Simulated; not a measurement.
The parent structure is W in the bcc (W type) structure (space group Im-3m, No. 229; a = 3.1839 Å; relaxed with 0.1 eV smearing). Axes: x, y, z lie along the cube axes.

Computed with Kohn–Sham DFT with the PBE functional, run with PAW and 420 eV plane waves, no SOC, earlier PAW set.

Strains are applied to the cell and any free atomic positions relax.

One change was made to it. Results:

The energy grows by 34 meV/atom; the shortest interatomic distance drops by 0.055 Å (2.757 Å → 2.702 Å).

Q: Which change produced these results?
A) strain tensor (xx, yy, zz, yz, xz, xy) = (+0.82, −0.78, −3.19, +1.03, −0.48, −0.06) %
B) uniaxial strain ε_yy = +5.82 %
C) uniaxial strain ε_yy = −5.87 %

A: A, strain tensor (xx, yy, zz, yz, xz, xy) = (+0.82, −0.78, −3.19, +1.03, −0.48, −0.06) %. For comparison, the energy relative to the base in the other runs: uniaxial strain ε_yy = −5.87 % gives +101 meV/atom; uniaxial strain ε_yy = +5.82 % gives +76 meV/atom.

Whether these cells are dynamically stable was not tested. The final runs are not spin-polarised.
